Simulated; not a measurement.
Consider a 16-atom cell of (Al,Ga)N started in the wurtzite structure, site fractions Al 0.875, Ga 0.125, short-range order -0.14 in the first shell of the mixed sites (0 is random, a negative value favours unlike neighbours), space group Pm at the end. Its start:

```xyz
16
Lattice="6.2794 0.0000 0.0000 0.0000 5.4380 0.0000 0.0000 0.0000 5.0450" Properties=species:S:1:pos:R:3 pbc="T T T"
Al     0.0000     1.8142    -0.0072
Al     3.1397     1.8019    -0.0108
Al     1.5602     4.5365    -0.0089
Al     4.7192     4.5365    -0.0089
Al     1.5599     0.9078     2.5161
Al     4.7195     0.9078     2.5161
Ga     3.1397     3.6274     2.5096
Al     0.0000     3.6208     2.5165
N      0.0000     1.8205     1.9038
N      3.1397     1.7638     1.8938
N      1.5306     4.5518     1.8941
N      4.7488     4.5518     1.8941
N      1.5674     0.9080     4.4237
N      4.7119     0.9080     4.4237
N      3.1397     3.6254     4.4761
N      0.0000     3.6221     4.4237
```

The mixing enthalpy is taken against the end members in the wurtzite type, relaxed in the same cell and mesh.

Values marked by level come from PBE (plane waves to 420 eV, PAW); HSE06 (plane waves to 420 eV, PAW). Geometries and values that name no level are of the first. Scalar-relativistic, without spin–orbit coupling; PBE gaps are too small against experiment. Its k-point mesh 3×4×4, Fermi–Dirac width 0.01 eV. HSE06 ran on meshes of its own (2×3×3); its edges and gaps are taken over the mesh and over extra points off it, mostly where PBE has its edges.

```tsv
end member	weight	volume per atom (Å³)	PBE gap (eV)
AlN	0.875	10.64	4.03
GaN	0.125	11.76	1.71
```

Task: Predict the alloy's volume, bond lengths, mixing enthalpy and gap.

Result: The volume per atom is 10.78 Å³ and the Al–N bonds is 1.906 Å on average, from 1.893 to 1.920 (28). The Ga–N bonds is 1.967 Å on average, from 1.962 to 1.977 (4), the mixing enthalpy per site of the mixed sublattice comes out as 4 meV and the departure of the mean lattice parameter from Vegard's line comes out as under 0.15 %, inside the noise of the relaxations. The PBE gap over the mesh and listed points off it is 3.70 eV and the HSE06 gap (2×3×3 mesh) is 5.05 eV.
